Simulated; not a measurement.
System: MgSe (F-43m, No. 216, 2 atoms in the cell; start mp-13031; a measured phase of this formula has another space group). Method: HSE06+SOC (plane waves, PAW).

Run with plane-wave cutoff 460 eV, 8×8×8 k mesh, Fermi–Dirac smearing 0.01 eV, PAW data made under PBE.

Cell (relaxed with PBEsol):

MgSe is modelled in the cubic space group F-43m (No. 216), the zinc blende structure, Pearson symbol cF8. Conventional cell: a = b = c = 5.937 Å, α = β = γ = 90.00°. Mg on 4a sees 4 Se at 2.571 Å (tetrahedral). Se on 4c sees 4 Mg at 2.571 Å (tetrahedral). (Neighbours: up to the widest gap in distance over summed covalent radii, below 1.35, at either atom; cation-cation and far metal-metal contacts left out.)
(The calculation used a cell of 2 atoms; values per cell refer to that cell.)

Q: Give the computed band gap.

A: 
* **band gap**: 3.51 eV (on the SCF k mesh) (direct)

Note: cell and atoms aren't relaxed at this level (pressure 0.4 GPa).

Static lattice: no zero-point or thermal effects.

Cost on a shared machine: roughly 9 core-minutes.

A start named mp-… is a Materials Project structure, which need not be a measured phase.

The program is an electronic-structure code.
